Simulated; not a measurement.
Here is the system:

```
CELL_PARAMETERS angstrom
      3.45680     0.00000     0.00000
      0.00000     3.45680     0.00000
      1.72840    -1.72840     5.74461
ATOMIC_POSITIONS crystal
  Ta 0.00140 0.99860 0.99720
  Ta 0.25140 0.24860 0.49720
  As 0.58260 0.41740 0.83480
  As 0.83260 0.66740 0.33480
```

No spin polarisation.

The values are results of PBEsol (PAW; 420 eV plane waves; scalar-relativistic without spin-orbit coupling), not measurements. Settings: 24×24×24 k-points, 0.1 eV Fermi–Dirac smearing.

What mean in-plane stress (compression positive) does the calculation give?

-2.8 GPa.

What band gap does the calculation give?

Zero.

Spin-orbit coupling, missing from the scalar runs, can matter with Ta. The cells carry an imposed strain or load. No phonon test of stability was made. The final runs are not spin-polarised. The cell was made from TaAs (space group I4_1md, No. 109) by this change: biaxial strain +0.81 %, plane normal [001], relaxed out of plane. TaAs is a Weyl semimetal, so the missing gap is a property of the material and not an error of the functional.
